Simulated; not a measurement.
Faces of hexagonal (lonsdaleite) Ge in 1x1 cells, as slabs relaxed from ideal cuts; for each face the lowest of the symmetric, stoichiometric cuts and spin starts that were computed. The slabs keep the symmetry of their cuts; real faces may buckle, or reconstruct in larger cells. No spin-orbit coupling, no Hubbard U.

Computed with PBE (plane waves to 420 eV, PAW).

```csv
face,cell area (Å²),outermost plane spacing of the ideal cut (Å),γ unrelaxed (J/m²),γ relaxed (J/m²),"work function, top face (eV)"
(0001),14.28,0.84,1.08,?,4.56
(10-10),27.16,1.17,0.95,0.90,4.73
(10-11) (2 Ge–Ge bonds formed),30.69,1.43,1.23,0.96,?
(10-12),39.41,1.01,1.31,1.09,4.58
(11-20),47.05,2.03,1.06,1.02,4.77
(11-21),49.16,0.24,1.23,1.03,?
(11-22) (4 Ge–Ge bonds formed),55.03,1.30,1.30,0.94,4.15
(20-21),56.17,0.28,1.09,0.95,4.59
(21-30),71.86,0.44,1.06,1.00,4.63
(21-31) (2 Ge–Ge bonds formed),73.27,0.22,1.18,0.91,4.48
```

Question: What belongs in the gaps?

Answer: 
- (0001), γ relaxed (J/m²): 1.07
- (10-11) (2 Ge–Ge bonds formed), work function, top face (eV): 4.26
- (11-21), work function, top face (eV): 4.31
